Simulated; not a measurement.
```xyz
36
Lattice="3.8935 0.0000 0.0000 -1.9468 3.3719 0.0000 0.0000 0.0000 60.6078" Properties=species:S:1:pos:R:3 pbc="T T T"
Ga     0.0000     0.0000     0.0115
P      0.0000     0.0000     2.3948
Ga     0.0000     2.2479     3.1859
As     0.0000     2.2479     5.6679
Ga     1.9468     1.1240     6.5687
As     1.9468     1.1240     9.0443
Ga     0.0000     0.0000     9.9458
As     0.0000     0.0000    12.4221
Ga     0.0000     2.2479    13.3240
As     0.0000     2.2479    15.8003
Ga     1.9468     1.1240    16.7022
As     1.9468     1.1240    19.1786
Ga     0.0000     0.0000    20.0805
As     0.0000     0.0000    22.5569
Ga     0.0000     2.2479    23.4588
As     0.0000     2.2479    25.9352
Ga     1.9468     1.1240    26.8371
As     1.9468     1.1240    29.3135
Ga     0.0000     0.0000    30.2154
As     0.0000     0.0000    32.6918
Ga     0.0000     2.2479    33.5937
As     0.0000     2.2479    36.0701
Ga     1.9468     1.1240    36.9720
As     1.9468     1.1240    39.4485
Ga     0.0000     0.0000    40.3504
As     0.0000     0.0000    42.8268
Ga     0.0000     2.2479    43.7287
As     0.0000     2.2479    46.2051
Ga     1.9468     1.1240    47.1070
As     1.9468     1.1240    49.5834
Ga     0.0000     0.0000    50.4852
As     0.0000     0.0000    52.9616
Ga     0.0000     2.2479    53.8634
As     0.0000     2.2479    56.3394
Ga     1.9468     1.1240    57.2408
As     1.9468     1.1240    59.7156
```

Computed with PBE (plane waves to 420 eV, PAW). Spin–orbit coupling is left out; PBE gaps are too small against experiment. Its k-point mesh 9×9×1, Fermi–Dirac width 0.01 eV.

**Question.** This cell holds two materials in layers. Name them, and give its gap.

**Answer.** A (111) superlattice of 1 double layers of GaP and 17 of GaAs (both in the zinc blende type), in-plane lattice that of GaP; the cell holds Ga18P1As17.
- strain of bulk GaAs held on this lattice, in plane and along the normal: -4.16 %, then +1.83 %
- PBE gap of the superlattice over the mesh and listed points off it: 0.38 eV
